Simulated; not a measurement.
Cell of HfS2 on HfS2 (HfS2 octahedral (1T); facing S atop S, which symmetry holds and which is mostly a maximum against sliding), atoms relaxed in a fixed cell:

```
CELL_PARAMETERS angstrom
      3.61773     0.00000     0.00000
     -1.80887     3.13305     0.00000
      0.00000     0.00000    26.90000
ATOMIC_POSITIONS crystal
  S  0.66667 0.33333 0.31084
  Hf 0.00000 0.00000 0.36518
  S  0.33333 0.66667 0.41952
  S  0.33333 0.66667 0.58048
  Hf 0.66667 0.33333 0.63482
  S  0.00000 0.00000 0.68916
```

All values below come from PBE (plane waves to 420 eV, PAW). Spin–orbit coupling is left out. Its k-point mesh 9×9×1, Fermi–Dirac width 0.01 eV. A dipole correction is on.

**Question.** Give the plane-averaged electrostatic potential energy of an electron along the normal (the smooth PAW potential), about its mean over the cell, from 5 Å under the lowest atom to 5 Å over the highest.

**Answer.** 
```
z (Å)   V (eV)
------  ------
3.437     4.03
3.736     4.03
3.886     4.03
4.184     4.03
4.334     4.03
4.633     4.03
4.782     4.03
5.081     4.03
5.231     4.03
5.529     4.02
5.679     4.02
5.978     4.01
6.127     4.00
6.426     3.94
6.576     3.89
6.874     3.67
7.024     3.45
7.323     2.52
7.472     1.59
7.771    -2.09
7.921    -4.14
8.219    -6.58
8.369    -7.24
8.668    -8.07
8.817    -8.13
9.116    -8.55
9.266    -9.60
9.564   -11.74
9.714   -12.22
10.013  -12.02
10.162  -11.31
10.461   -8.97
10.611   -8.24
10.909   -8.13
11.059   -7.92
11.358   -6.91
11.507   -6.12
11.806   -3.09
11.956   -0.92
12.254    2.15
12.404    2.86
12.703    3.58
12.852    3.75
13.151    3.91
13.301    3.94
13.599    3.94
13.749    3.91
14.048    3.75
14.197    3.58
14.496    2.86
14.646    2.15
14.944   -0.92
15.094   -3.09
15.393   -6.12
15.542   -6.91
15.841   -7.92
15.991   -8.13
16.289   -8.24
16.439   -8.97
16.738  -11.31
16.887  -12.02
17.186  -12.23
17.336  -11.74
17.634   -9.60
17.784   -8.55
18.083   -8.13
18.232   -8.07
18.531   -7.24
18.681   -6.58
18.979   -4.14
19.129   -2.09
19.428    1.59
19.577    2.52
19.876    3.45
20.026    3.67
20.324    3.89
20.474    3.94
20.773    4.00
20.922    4.01
21.221    4.02
21.371    4.02
21.669    4.03
21.819    4.03
22.118    4.03
22.267    4.03
22.566    4.03
22.716    4.03
23.014    4.03
23.164    4.03
23.463    4.03
```
